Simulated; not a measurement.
Starting structure for N on the 1x1 (111) surface of fcc Ni, ferromagnetic, one in a 2x1 cell, started at the site 'bridge Ni-Ni (span 2.5 Å)'.

```yaml
crystal:
  lattice:
    - [4.97715, 0.00000, 0.00000]
    - [-1.24429, 2.15517, 0.00000]
    - [0.00000, 0.00000, 25.50000]
  atoms:
    - { symbol: Ni, position: [0.16667, 0.66667, 0.38155] }
    - { symbol: Ni, position: [0.66667, 0.66667, 0.38155] }
    - { symbol: Ni, position: [0.33333, 0.33333, 0.46024] }
    - { symbol: Ni, position: [0.83333, 0.33333, 0.46024] }
    - { symbol: Ni, position: [0.00000, 0.00000, 0.53976] }
    - { symbol: Ni, position: [0.50000, 0.00000, 0.53976] }
    - { symbol: Ni, position: [0.16667, 0.66667, 0.61845] }
    - { symbol: Ni, position: [0.66667, 0.66667, 0.61845] }
    - { symbol: N, position: [0.16667, 0.16667, 0.67963] }
```

Level of theory: PBE (plane waves to 420 eV, PAW).

Model: 9-atom slab, 6.0 Å thick at the start under the adsorbate (thin: gaps and levels are the slab's own), 7x14x1 mesh, Fermi-Dirac 0.1 eV, dipole correction, 4 atoms held, the rest relaxed; start symmetry kept, larger cells not searched; spin-polarised, no spin-orbit, no U, no dispersion correction. Held atoms (counted from 1): 1, 2, 3, 4.

**Question.** Which atoms move most when this structure relaxes, how far, and what energy is gained?

**Answer.** the energy falls by 1.79 eV. At the end it is bonded to 3 Ni. In PBE it is, or lies within 0.03 eV of, the lowest of the starts that converged. Moves over a fifth of the largest (Å, atoms counted from 1):

```
atom    Δx    Δy     Δz
----  ----  ----  -----
N9    0.67  0.38  -0.43
```

Path of the relaxation:

```json
[
 {"step": "1", "E − E_final (eV)": "1.785", "largest force component (eV/Å)": "3.553"},
 {"step": "2", "E − E_final (eV)": "1.332", "largest force component (eV/Å)": "3.077"},
 {"step": "4", "E − E_final (eV)": "0.494", "largest force component (eV/Å)": "1.352"},
 {"step": "5", "E − E_final (eV)": "0.215", "largest force component (eV/Å)": "1.223"},
 {"step": "6", "E − E_final (eV)": "0.198", "largest force component (eV/Å)": "2.297"},
 {"step": "7", "E − E_final (eV)": "0.008", "largest force component (eV/Å)": "0.173"},
 {"step": "9", "E − E_final (eV)": "0.001", "largest force component (eV/Å)": "0.025"},
 {"step": "10", "E − E_final (eV)": "0.000", "largest force component (eV/Å)": "0.020"}
]
```
